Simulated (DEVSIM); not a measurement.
Structure: TiN/HfO2/p-Ge capacitor, at 500 K.

```csv
layer (left to right),material,thickness (nm),Na (cm⁻³)
1,HfO2,10.0,-
2,Ge,4400,1.8e16
```

Metal gate on the left, work function 4.7 eV. Fixed charge at the semiconductor interface -5.4e11 cm⁻² (in units of +e); no interface traps.

The device is made up for the run: typed textbook-type constants, with dimensions and the other settings drawn at random. Values at 300 K; Nc and Nv go as T^1.5, mobilities as T to minus their exponent, the gap by Varshni's rule with the affinity fixed.

| parameter | HfO2 | Ge |
|---|---|---|
| gap (eV) | 5.7 | 0.664 |
| affinity (eV) | 2.5 | 4 |
| permittivity | 22 | 16 |
| Nc (cm⁻³) | - | 1.04e19 |
| Nv (cm⁻³) | - | 6e18 |
| Varshni α (eV/K) | - | 0.000477 |
| Varshni β (K) | - | 235 |

Model (solved in DEVSIM): 1D Poisson equation in equilibrium, Boltzmann statistics, complete ionisation; no quantum confinement or tunnelling. Metal contacts follow the ideal Schottky-Mott rule: no Fermi-level pinning, no interface dipoles.

Q: Tabulate band edges, carrier densities and field at 0.5 V on the gate.

A: Energies count from the Fermi level of the right contact; mesh points crowd at the junctions.

| x (μm) | Ec (eV) | Ev (eV) | n (cm⁻³) | p (cm⁻³) | field (V/cm) |
|---|---|---|---|---|---|
| 0.000 | 1.700 | -4.000 | < 1e2 | < 1e2 | 59000 |
| 0.001313 | 1.708 | -3.992 | < 1e2 | < 1e2 | 59000 |
| 0.003896 | 1.723 | -3.977 | < 1e2 | < 1e2 | 59000 |
| 0.007212 | 1.743 | -3.957 | < 1e2 | < 1e2 | 59000 |
| 0.009689 | 1.758 | -3.942 | < 1e2 | < 1e2 | 59000 |
| 0.01083 | 0.261 | -0.321 | 5.2e16 | 7.5e15 | 20000 |
| 0.01334 | 0.266 | -0.316 | 4.7e16 | 8.4e15 | 18000 |
| 0.02261 | 0.281 | -0.301 | 3.3e16 | 1.2e16 | 13000 |
| 0.03989 | 0.298 | -0.284 | 2.2e16 | 1.8e16 | 7700 |
| 0.07886 | 0.315 | -0.267 | 1.5e16 | 2.7e16 | 2100 |
| 0.1722 | 0.322 | -0.260 | 1.3e16 | 3.1e16 | 93 |
| 0.4919 | 0.322 | -0.260 | 1.3e16 | 3.1e16 | ≈ 0 |
| 1.136 | 0.322 | -0.260 | 1.3e16 | 3.1e16 | ≈ 0 |
| 2.489 | 0.322 | -0.260 | 1.3e16 | 3.1e16 | ≈ 0 |
| 3.761 | 0.322 | -0.260 | 1.3e16 | 3.1e16 | ≈ 0 |
| 4.133 | 0.322 | -0.260 | 1.3e16 | 3.1e16 | ≈ 0 |
| 4.288 | 0.322 | -0.260 | 1.3e16 | 3.1e16 | ≈ 0 |
| 4.356 | 0.322 | -0.260 | 1.3e16 | 3.1e16 | ≈ 0 |
| 4.393 | 0.322 | -0.260 | 1.3e16 | 3.1e16 | ≈ 0 |
| 4.403 | 0.322 | -0.260 | 1.3e16 | 3.1e16 | ≈ 0 |
| 4.408 | 0.322 | -0.260 | 1.3e16 | 3.1e16 | ≈ 0 |
| 4.410 | 0.322 | -0.260 | 1.3e16 | 3.1e16 | ≈ 0 |
